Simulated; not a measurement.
The structure below was relaxed with PBEsol, PAW, 420 eV (spin-orbit coupling left out), at P = 0.7 GPa.

Space group Fm-3m (No. 225); a = b = c = 6.410 Å, α = β = γ = 90.00°

```
atom  site  symmetry       x       y       z
----  ----  --------  ------  ------  ------
Te      4a      m-3m  0.0000  0.0000  0.0000
Pb      4b      m-3m  0.5000  0.5000  0.5000
```

Question: Write out a cell with all atoms.

Answer: 
```
PbTe
1.0
    6.41023     0.00000     0.00000
    0.00000     6.41023     0.00000
    0.00000     0.00000     6.41023
Te Pb
4 4
Direct
  0.00000   0.00000   0.00000
  0.00000   0.50000   0.50000
  0.50000   0.00000   0.50000
  0.50000   0.50000   0.00000
  0.50000   0.00000   0.00000
  0.50000   0.50000   0.50000
  0.00000   0.00000   0.50000
  0.00000   0.50000   0.00000
```
This is the conventional cell.

Relaxations keep the symmetry of their start, so a distortion to a lower symmetry or another phase is not found.
